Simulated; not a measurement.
Start from LiF in the rock salt structure (space group Fm-3m, No. 225; a = 4.008 Å). Axes: x, y, z lie along the cube axes.

All numbers come from PBEsol/PAW, scalar-relativistic without spin-orbit coupling.

Modification: the cell is scaled by 0.9700 in all directions, atoms relaxed at fixed cell.

**Question.** Predict the stress tensor and what it implies for the stiffness.

**Answer.** Stress of the strained cell less that of the base (GPa, compression positive):
```
   7.98    0.00    0.00
   0.00    7.98    0.00
   0.00    0.00    7.98
```

Then B = −ΔP/(ΔV/V₀) with ΔV/V₀ = -0.0873 gives secant stiffness values (nonlinear terms included at this strain): B ≈ 91 GPa.

As a check, the harmonic strain energy −½ V₀ Δσ:ε is 18 meV/atom; the computed energy rise is 16 meV/atom.

No phonon test of stability was made.
